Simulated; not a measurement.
Band offset of SiC/AlN (001) on AlN by the potential line-up, from a (001) superlattice of 6 double layers of SiC and 6 of AlN (both in the zinc blende type), in-plane lattice that of AlN; at each interface one plane holds the two cations half and half, in a 1x2 pattern; the cell holds Al12Si12C12N12 (AlN held in this type, which need not be the stable form). Offsets are the edge of AlN less that of SiC.

Values marked by level come from PBE (plane waves to 420 eV, PAW); r2SCAN (plane waves to 500 eV, PAW); HSE06 (plane waves to 420 eV, PAW). Geometries and values that name no level are of the first. Spin–orbit coupling is left out; PBE gaps are too small against experiment. Its k-point mesh 8×4×1, Fermi–Dirac width 0.01 eV. HSE06 ran on meshes of its own (6×6×5); its edges and gaps are taken over the mesh and over extra points off it, mostly where PBE has its edges.

| quantity (eV) | SiC | AlN |
|---|---|---|
| valence edge over the bulk's mean potential (HSE06) | 6.778 | 2.501 |
| conduction edge over the same (HSE06) | 8.926 | 7.031 |

In the superlattice the mean electrostatic potential energy in AlN lies +1.666 eV against that in SiC (PBE).

Question: Work out the offsets and the type of alignment.

Answer: Valence: 2.501 − (6.778) + (+1.666) = -2.611 eV. Conduction: 7.031 − (8.926) + (+1.666) = -0.229 eV. The junction is type II (staggered).
